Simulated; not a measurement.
Consider a 16-atom cell of (Al,B)As started in the zinc blende structure, site fractions Al 0.875, B 0.125, short-range order -0.14 among the nearest mixed sites (0 is random, a negative value favours unlike neighbours), space group F-43m at the end, an ordered arrangement that its symmetry holds. Its start:

```xyz
16
Lattice="0.0000 5.6268 5.6268 5.6268 0.0000 5.6268 5.6268 5.6268 0.0000" Properties=species:S:1:pos:R:3 pbc="T T T"
B      0.0000     0.0000     0.0000
Al     2.8134     2.8134     0.0306
Al     2.8134     0.0306     2.8134
Al     5.5962     2.8134     2.8134
Al     0.0306     2.8134     2.8134
Al     2.8134     5.5962     2.8134
Al     2.8134     2.8134     5.5962
Al     5.6268     5.6268     5.6268
As     1.2480     1.2480     1.2480
As     4.3788     4.3788     1.2480
As     4.3788     1.2480     4.3788
As     7.0372     4.2163     4.2163
As     1.2480     4.3788     4.3788
As     4.2163     7.0372     4.2163
As     4.2163     4.2163     7.0372
As     7.0372     7.0372     7.0372
```

The mixing enthalpy is taken against the end members in the zinc blende type, relaxed in the same cell and mesh.

Calculation: PBE (plane waves to 420 eV, PAW). Spin–orbit coupling is left out; PBE gaps are too small against experiment. Its k-point mesh 4×4×4, Fermi–Dirac width 0.01 eV.

```json
[
 {"end member": "AlAs", "weight": "0.875", "volume per atom (Å³)": "23.52", "PBE gap (eV)": "1.51"},
 {"end member": "AsB", "weight": "0.125", "volume per atom (Å³)": "13.91", "PBE gap (eV)": "1.22"}
]
```

Q: Predict the alloy's volume, bond lengths, mixing enthalpy and gap.

A: The volume per atom comes out as 22.22 Å³, the Al–As bonds (within 1.22 times the sum of covalent radii) comes out as 2.469 Å on average, from 2.433 to 2.515 (28) and the As–B bonds (within 1.22 times the sum of covalent radii) comes out as 2.221 Å on average, from 2.221 to 2.221 (4). The mixing enthalpy per site of the mixed sublattice comes out as 169 meV and the departure of the mean lattice parameter from Vegard's line is under 0.15 %, inside the noise of the relaxations. The PBE gap over the mesh and listed points off it is 0.67 eV.
